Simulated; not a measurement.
**TlBiS2: energy against strain**

TlBiS2 (R-3m, 27.856 Å³/atom and stress up to 0.01 GPa in the relaxed cell, c along z) under a strain ε along c (axis z), the other axes held. PBE in a plane-wave DFT program (PAW, default set), 420 eV, 9×9×9 Γ-centred mesh, Fermi-Dirac smearing 0.05 eV; ions are relaxed, or left where forces stay under 0.02 eV/Å, within the symmetry of each cell.

Here s stands for strain and y for E less E0.

| strain (%) | E less E0 (meV/atom) |
|---|---|
| -3.00 | ? |
| -1.20 | 0.75 |
| -0.60 | 0.19 |
| 0.00 | 0.00 |
| 0.60 | 0.17 |
| 1.20 | 0.69 |

Taking a parabola for y over the 5 complete rows: Least squares gives y = 0.000 - 0.0233·s + 0.5000·s². Residuals (row less fit): 0.002, -0.004, 0.000, 0.004, -0.002; standard error 0.004 (degrees of freedom: 2). Twice the quadratic coefficient over the volume, 2 × 0.5000 meV × 10⁴ × 0.1602 / 27.856 Å³, is the elastic constant C33 = 57.5 ± 0.4 GPa (± standard error of the fit, which holds the terms cut off).

What does the fit predict for y at s = -3.00, and how far is the calculated value from it?

y = 0.000 - 0.0233 × (-3.0) + 0.5000 × (-3.0)² = 4.570 meV/atom. The calculation gives 4.69 meV/atom, 0.120 meV/atom above the prediction (2.6 % of the range of y in the table). The row lies outside the fitted rows, so this is an extrapolation. The scatter of the fitted rows lies at the last printed digit.

A polynomial of degree 3 through the 10 other runs of the series gives 4.69 there, so most of the miss is curvature that the fit leaves out. The start is a measured cell from the literature; how it stands against other phases or cation orders wasn't checked. Spin-orbit coupling is left out, which can shift these values for the heavy elements here. Rows are the converged runs of the series near zero and its far end, less any whose ions stayed unrelaxed beside relaxed ones; series whose fitted rows scatter by over a few per cent of the range, as at a crossing or softening among them, aren't shown in this form. Most that stay on the fit to the last digits aren't either.
